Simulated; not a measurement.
**4 layers of MgI2, started at parallel, no shift (MgI2 octahedral (1T); facing atoms over hollows or bridges)**

Computed with PBE+D3(BJ) (plane waves to 420 eV, PAW). Spin–orbit coupling is left out; PBE gaps are too small against experiment; with elements this heavy it can move edges by tenths of an eV. Its k-point mesh 9×9×1, Fermi–Dirac width 0.01 eV. A dipole correction is on.

- gap between facing atomic planes: 3.49, 3.49, 3.49 Å
- step of the vacuum level across the stack (top less bottom): 0.00 eV
- PBE gap over the mesh and listed points off it: 3.59 eV, indirect (lowest direct gap 3.87 eV)
- valence and conduction edges under the vacuum level of the lower face: 6.34 and 2.74 eV

```xyz
12
Lattice="4.1333 0.0000 0.0000 -2.0667 3.5795 0.0000 0.0000 0.0000 40.9000" Properties=species:S:1:pos:R:3 pbc="T T T"
I      2.0667     1.1932     8.5151
Mg     0.0000     0.0000    10.1948
I      0.0000     2.3864    11.8707
I      2.0667     1.1932    15.3578
Mg     0.0000     0.0000    17.0322
I      0.0000     2.3864    18.7068
I      2.0667     1.1932    22.1932
Mg     0.0000     0.0000    23.8677
I      0.0000     2.3864    25.5422
I      2.0667     1.1932    29.0293
Mg     0.0000     0.0000    30.7052
I      0.0000     2.3864    32.3849
```
